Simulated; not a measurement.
Given:

End structure of the (21-31) surface of MoP in its 1x1 cell (cut with top plane Mo + P, bottom plane Mo + P), outermost plane spacing 0.17 Å in the ideal cut:

```yaml
crystal:
  lattice:
    - [4.55047, 0.00000, 0.00000]
    - [1.22494, 6.34279, 0.00000]
    - [0.00000, 0.00000, 26.50000]
  atoms:
    - { symbol: P, position: [0.62249, 0.94041, 0.30915] }
    - { symbol: Mo, position: [0.42269, 0.30016, 0.32175] }
    - { symbol: P, position: [0.93429, 0.24830, 0.34056] }
    - { symbol: Mo, position: [0.83807, 0.63928, 0.35551] }
    - { symbol: P, position: [0.35478, 0.58533, 0.38255] }
    - { symbol: Mo, position: [0.26653, 0.97107, 0.38874] }
    - { symbol: P, position: [0.78516, 0.90225, 0.42105] }
    - { symbol: Mo, position: [0.67973, 0.28872, 0.42579] }
    - { symbol: P, position: [0.19691, 0.22329, 0.45807] }
    - { symbol: Mo, position: [0.10187, 0.60958, 0.46543] }
    - { symbol: P, position: [0.61766, 0.54237, 0.49679] }
    - { symbol: Mo, position: [0.52407, 0.93026, 0.50285] }
    - { symbol: P, position: [0.04142, 0.86561, 0.53559] }
    - { symbol: Mo, position: [0.94673, 0.25320, 0.54088] }
    - { symbol: P, position: [0.46466, 0.18755, 0.57200] }
    - { symbol: Mo, position: [0.37024, 0.57626, 0.57973] }
    - { symbol: P, position: [0.88998, 0.51108, 0.61127] }
    - { symbol: Mo, position: [0.77456, 0.89475, 0.61626] }
    - { symbol: P, position: [0.28256, 0.82846, 0.65392] }
    - { symbol: Mo, position: [0.20884, 0.21714, 0.65113] }
    - { symbol: P, position: [0.71519, 0.15756, 0.68740] }
    - { symbol: Mo, position: [0.60831, 0.52363, 0.68357] }
```

Model: 22-atom slab, Mo11P11, 10.2 Å thick at the start (thin: gaps and levels are the slab's own), 9x6x1 mesh, Fermi-Dirac 0.1 eV, dipole correction, all atoms relaxed; no symmetry held; no spin, no spin-orbit, no U.

Problem. What work function of the top face does PBE give?

Solution. 4.13 eV

Problem. Give the surface energy (mean of two unlike faces) at the level PBE.

Solution. 2.34 J/m²
